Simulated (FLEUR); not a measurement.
# Short convergence ladders for Nb (Im-3m, 1 atom in the cell)

```xyz
1
Lattice="-1.6583 1.6583 1.6583 1.6583 -1.6583 1.6583 1.6583 1.6583 -1.6583" Properties=species:S:1:pos:R:3 pbc="T T T"
Nb     0.0000     0.0000     0.0000
```

Base method: PBE, all-electron FLAPW (FLEUR), scalar-relativistic valence.

Base settings: Kmax = 4 1/bohr; GmaxXC = 14 1/bohr; xcFunctional = pbe; jspins = 1; l_soc = F; mode = hist; fermiSmearingEnergy = 0.00367493 Htr; mesh (inpgen div1-3) = 10 10 10; inpgen gamma flag = true; Gmax = 14 1/bohr.

Core times come from one kind of shared machine, to one figure; runs under 30 s give none.

**The width of Fermi-Dirac smearing**

In this ladder: kpt_div = 16 16 16.

Narrow widths need finer meshes than wide ones, so the last steps can hold mesh noise.

Only quantities that move along the ladder and can be compared are tabulated; the force on the single atom is zero by symmetry.

```tsv
fermiSmearingEnergy	free energy less the last step's (meV/atom)	energy extrapolated to zero width less the last step's (meV/atom)
0.0367493 Htr	-1799.56	-65.50
0.0183747 Htr	-480.11	-40.91
0.0110248 Htr	-186.97	-19.64
0.00734986 Htr	-86.24	-7.04
0.00367493 Htr	-18.27	-0.22
0.00183747 Htr	0.00	0.00
```

Widest fermiSmearingEnergy that holds the free energy within 5 meV/atom: not settled: the last two steps still differ by 18 meV/atom, over half the tolerance, so the ladder does not show it.

Widest fermiSmearingEnergy that holds the energy extrapolated to zero width within 2 meV/atom of the last step, with all finer ones: 0.00367493 Htr; the step before is off by 7.0 meV/atom.

The extrapolation to zero width removes most of the smearing's effect on the energy.

**The width of Gaussian smearing**

In this ladder: mode = gauss; kpt_div = 16 16 16.

Narrow widths need finer meshes than wide ones, so the last steps can hold mesh noise.

Only quantities that move along the ladder and can be compared are tabulated.

```csv
fermiSmearingEnergy,total energy (no entropy term) less the last step's (meV/atom)
0.0367493 Htr,241.32
0.0183747 Htr,74.88
0.0110248 Htr,31.48
0.00734986 Htr,13.30
0.00367493 Htr,2.27
0.00183747 Htr,0.00
```

Widest fermiSmearingEnergy that holds the total energy (no entropy term) within 5 meV/atom of the last step, with all finer ones: 0.00367493 Htr; the step before is off by 13 meV/atom.

**The mesh under tetrahedron occupations**

In this ladder: mode = tetra; fermiSmearingEnergy = 0.0001 Htr.

Only quantities that move along the ladder and can be compared are tabulated.

| kpt_div | free energy less the last step's (meV/atom) | core time / last (rough) |
|---|---|---|
| 6 6 6 | 190.20 | – |
| 7 7 7 | 140.69 | – |
| 9 9 9 | 89.95 | – |
| 11 11 11 | 68.83 | – |
| 14 14 14 | 43.46 | 0.1 |
| 17 17 17 | 27.15 | 0.2 |
| 21 21 21 | 14.74 | 0.2 |
| 26 26 26 | 5.82 | 0.7 |
| 32 32 32 | 0.00 | 1 |

Coarsest kpt_div that holds the free energy within 5 meV/atom: not settled: the last two steps still differ by 5.8 meV/atom, over half the tolerance, so the ladder does not show it.

On the base run: the starting cell has typed, rounded lattice constants, without a prior relaxation at this level. Its lattice was rescaled by up to half a per cent. Spin polarisation is off. Values depend on the basis (sphere radii, cutoffs, local orbitals), which need not be converged.

Left out of this page: 4 runs of the series outside the window shown, repeating another row's setting, or not comparable.
